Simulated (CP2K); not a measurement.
A series of runs on HfC (Fm-3m, 2 atoms in the cell)

```
HfC
1.0
    3.22188     0.00000     0.00000
    1.61094     2.79023     0.00000
    1.61094     0.93008     2.63065
Hf C
1 1
Cartesian
  0.00000   0.00000   0.00000
  3.22188   1.86015   1.31533
```

Base run A: CP2K with PBEsol, GPW, DZVP-MOLOPT-SR-GTH basis, GTH-PBE potentials (GTH_POTENTIALS), self-consistent single point.

Its settings: CUTOFF = 500 Ry; REL_CUTOFF = 40 Ry; SMEAR/METHOD = FERMI_DIRAC; ELECTRONIC_TEMPERATURE = 580.23 K; KPOINTS/SCHEME = MONKHORST-PACK 7 7 7; XC_FUNCTIONAL = PBE:PBESOL; Hf/BASIS_SET = DZVP-MOLOPT-SR-GTH-q12; Hf/POTENTIAL = GTH-PBE-q12; C/BASIS_SET = DZVP-MOLOPT-SR-GTH-q4; C/POTENTIAL = GTH-PBE-q4; METHOD = GPW; EPS_DEFAULT = 1e-10; NGRIDS = 5; SCF_GUESS = ATOMIC; EPS_SCF = 1e-07; MAX_SCF = 100; ADDED_MOS = 4; MIXING/METHOD = BROYDEN_MIXING; MIXING/ALPHA = 0.2; MIXING/NBUFFER = 10.

The starting cell comes from a database of computed structures (which also holds hypothetical and non-ambient phases and stackings), without a prior relaxation at this level. Its lattice was rescaled by a random factor within 2.5 % of one. Values carry the incompleteness of an atom-centred basis. The potentials were made for another functional than the one used. In the base run, with a pressure of about 6 GPa the cell is away from its equilibrium volume at this level.

ΔF is the free energy per atom less that of run A. All runs keep the 7 7 7 k-mesh, which was not tested for convergence. The small shifts in energy and pressure between narrow smearings can come largely from this mesh and needn't hold on a denser one. 

Run A gave: pressure (GPa) 5.93; TS (meV/atom) 2.1.

Runs:
- B: SMEAR/METHOD: FERMI_DIRAC → GAUSSIAN; ELECTRONIC_TEMPERATURE: 580.23 K → default; SIGMA: default → 0.05 eV
- C: SMEAR/METHOD: FERMI_DIRAC → GAUSSIAN; ELECTRONIC_TEMPERATURE: 580.23 K → default; SIGMA: default → 0.1 eV
- D: ELECTRONIC_TEMPERATURE: 580.23 K → 1160.45 K
- E: ELECTRONIC_TEMPERATURE: 580.23 K → 2320.9 K
- F: SMEAR/METHOD: FERMI_DIRAC → METHFESSEL_PAXTON; ELECTRONIC_TEMPERATURE: 580.23 K → default; SIGMA: default → 0.05 eV
- G: SMEAR/METHOD: FERMI_DIRAC → METHFESSEL_PAXTON; ELECTRONIC_TEMPERATURE: 580.23 K → default; SIGMA: default → 0.2 eV
- H: SMEAR/METHOD: FERMI_DIRAC → MARZARI_VANDERBILT; ELECTRONIC_TEMPERATURE: 580.23 K → default; SIGMA: default → 0.05 eV
- I: SMEAR/METHOD: FERMI_DIRAC → MARZARI_VANDERBILT; ELECTRONIC_TEMPERATURE: 580.23 K → default; SIGMA: default → 0.1 eV

Problem. What does run H change against A?

Solution. The free energy rises by 1.3 meV/atom and the pressure goes from 5.93 to 5.74 GPa.

Problem. What does run E change against A?

Solution. The free energy falls by 9.7 meV/atom and the pressure goes from 5.93 to 6.05 GPa.

Problem. What does run F change against A?

Solution. The free energy rises by 1.3 meV/atom and the pressure goes from 5.93 to 5.77 GPa.

| run | ΔF (meV/atom) | pressure (GPa) | TS (meV/atom) |
|---|---|---|---|
| A | 0.00 | 5.93 | 2.1 |
| B | 1.07 | 5.82 | 0.5 |
| C | 0.40 | 5.91 | 1.6 |
| D | -2.3 | 5.99 | 5.2 |
| E | -9.7 | 6.05 | 20.4 |
| F | 1.33 | 5.77 | 0.1 |
| G | 0.56 | 5.93 | 1.3 |
| H | 1.32 | 5.74 | -0.1 |
| I | 1.19 | 5.85 | 0.5 |
